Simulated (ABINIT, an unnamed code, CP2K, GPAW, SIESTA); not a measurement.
**CdF2 (Fm-3m, 3 atoms in the cell) computed with different codes at matched settings**

Band-structure calculation.

```yaml
crystal:
  lattice:
    - [0.00000, 2.72077, 2.72077]
    - [2.72077, 0.00000, 2.72077]
    - [2.72077, 2.72077, 0.00000]
  atoms:
    - { symbol: Cd, position: [0.00000, 0.00000, 0.00000] }
    - { symbol: F, position: [0.25000, 0.25000, 0.25000] }
    - { symbol: F, position: [0.75000, 0.75000, 0.75000] }
```

Shared settings, as the unnamed code writes them: kpoints.mp_grid.grid = 7 7 7; scf.occupations.method = fermi_dirac; scf.occupations.width = 0.02 eV. Potentials and cutoffs stand in the table.

```csv
code,model,gap along the path (eV),smallest direct gap (eV),cutoff
ABINIT,"PBEsol, PAW (JTH v2.0 PBE PAW, files made for PBE)",2.81,3.32,24 Ha
unnamed code,"PBEsol, PAW files made with PBE",2.83,3.36,420 eV
CP2K,"PBEsol, GPW, DZVP-MOLOPT-PBE-GTH basis, GTH-PBE potentials (POTENTIAL_UZH)",2.74,3.25,grid 550 Ry
SIESTA,"GGA PBEsol, numerical atomic orbitals DZP, PseudoDojo PBEsol standard norm-conserving potentials (rewritten from UPF to PSML)",2.90,3.42,grid 350 Ry
GPAW,"PBEsol, GPAW PAW datasets PBEsol (made by gpaw-setup)",2.81,3.31,950 eV
```

The spread over the programs that give each value: gap along the path within 0.16 eV; smallest direct gap within 0.17 eV.

CP2K and SIESTA use small atom-centred bases, whose incompleteness enters pressures, forces and empty levels differently from a plane-wave cutoff.

The starting cell comes from a database of computed structures (which also holds hypothetical and non-ambient phases and stackings), without a prior relaxation at this level. Its lattice was rescaled by a random factor within 2.5 % of one.

Left out of this page: Quantum ESPRESSO, Elk and FLEUR (not drawn, or without a comparable value).

Keys are those of the unnamed code.
